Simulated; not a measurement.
The parent structure is Ta in the bcc (W type) structure (space group Im-3m, No. 229; a = 3.321 Å; relaxed with 0.1 eV smearing). Axes: x, y, z lie along the cube axes.

(Cell as relaxed with PBE.)

Levels (PAW, earlier PAW set): PBE (420 eV, no SOC); r2SCAN (500 eV, spin-orbit coupling left out).

Each level relaxes its own structure.

```tsv
base	PBE	r2SCAN
volume per atom	18.31 Å³	18.07 Å³
lattice parameter a	3.321 Å	3.306 Å
band gap	zero	zero
```

One thing is altered: tensile biaxial strain of 2.14 % in the plane normal to [001], as in epitaxy on a mismatched substrate; the out-of-plane cell vector and the atoms relax.

```json
[
 {"quantity": "mean in-plane stress (compression positive)", "PBE": "-4.3 GPa", "r2SCAN": "-4.5 GPa"},
 {"quantity": "volume per atom", "PBE": "18.61 Å³", "r2SCAN": "18.37 Å³"}
]
```

PBE's in-plane stress lies 0.2 GPa above r2SCAN's; PBE's volume per atom lies 0.24 Å³ above r2SCAN's (1.3 %). Neither level is exact; r2SCAN is the comparison here, not a measurement.

Stability against distortions was not tested. The final runs are not spin-polarised.
